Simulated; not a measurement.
Reference: InP (P6_3mc), r2SCAN with spin-orbit coupling, rigid bands (plane waves, PAW); axes and stresses refer to this cell.

```yaml
crystal:
  lattice:
    - [4.14872, 0.00000, 0.00000]
    - [-2.07436, 3.59290, 0.00000]
    - [0.00000, 0.00000, 6.80998]
  atoms:
    - { symbol: In, position: [0.33333, 0.66667, 0.00024] }
    - { symbol: In, position: [0.66667, 0.33333, 0.50024] }
    - { symbol: P, position: [0.33333, 0.66667, 0.37476] }
    - { symbol: P, position: [0.66667, 0.33333, 0.87476] }
```

The electron mass along x is 0.102 mₑ. The hole mass along x is 0.68 mₑ. The hole conductivity mass is 0.77 mₑ.

```tsv
Change	electron mass along x	hole mass along x	hole conductivity mass
biaxial stress in the c plane of 2 GPa (compression positive)	0.113 mₑ	0.61 mₑ	0.72 mₑ
biaxial stress in the c plane of 3 GPa (compression positive)	0.119 mₑ	[?]	0.70 mₑ
hydrostatic pressure of -2 GPa (compression positive)	[?]	0.71 mₑ	0.80 mₑ
hydrostatic pressure of 1 GPa (compression positive)	[?]	0.67 mₑ	0.76 mₑ
uniaxial stress along c of -2 GPa (compression positive)	0.099 mₑ	0.62 mₑ	0.73 mₑ
uniaxial stress along c of 1 GPa (compression positive)	0.103 mₑ	0.76 mₑ	0.79 mₑ
```

What belongs in the gaps?


- biaxial stress in the c plane of 3 GPa (compression positive), hole mass along x: 0.60 mₑ
- hydrostatic pressure of -2 GPa (compression positive), electron mass along x: 0.089 mₑ
- hydrostatic pressure of 1 GPa (compression positive), electron mass along x: 0.108 mₑ

Masses are for dilute carriers at 300 K, harmonic means over directions unless an axis is named. Stresses and pressures are the targets of the relaxation.  The structure type is held under load, also where the real crystal would transform.

InP (P6_3mc) is not the form stable at room temperature and pressure; it is a metastable, high-pressure, high- or low-temperature or hypothetical form.
